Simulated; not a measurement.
This concerns the formation energy of AgAu (P4/mmm) from the elements. Reaction: Au (fcc) + Ag (fcc) → AgAu (P4/mmm). A negative value means that the right-hand side lies lower. The value is per atom of the solid.

AgAu (P4/mmm), 2 atoms in the cell; this is a structure built by hand that this text hasn't matched to a measured one, k-point mesh 16×16×12 on the run's own vectors.
```
CELL_PARAMETERS angstrom
      2.92125     0.00000     0.00000
      0.00000     2.92125     0.00000
      0.00000     0.00000     4.18144
ATOMIC_POSITIONS crystal
  Ag 0.50000 0.50000 0.50000
  Au 0.00000 0.00000 0.00000
```

Au (fcc, Fm-3m), 1 atom in the cell, k-point mesh 24×24×24 on the run's own vectors. Conventional cell: a = b = c = 4.1580 Å, α = β = γ = 90.00°.

Ag (fcc, Fm-3m), 1 atom in the cell, k-point mesh 26×26×26 on the run's own vectors. Conventional cell: a = b = c = 4.1485 Å, α = β = γ = 90.00°.

All numbers come from an electronic-structure code, plane waves with PAW, its PAW set soft_1, cutoff 500 eV. The structures are at rest with PBE; other levels are single points on them. Neutral cells; Fermi-Dirac smearing of at most 0.10 eV in the solids, energies taken to zero width. The lattices are those relaxed with PBE, so at other levels the solids can be strained. A dispersion term (D3(BJ), or D4 for r2SCAN) was computed beside these levels and is taken off wherever the name lacks it. Static lattices, no vibrational contributions. The runs are scalar-relativistic, without spin-orbit coupling.

**Question.** Predict the value from r2SCAN.

**Answer.** -0.08 eV/atom, for Au (fcc) + Ag (fcc) → AgAu (P4/mmm).
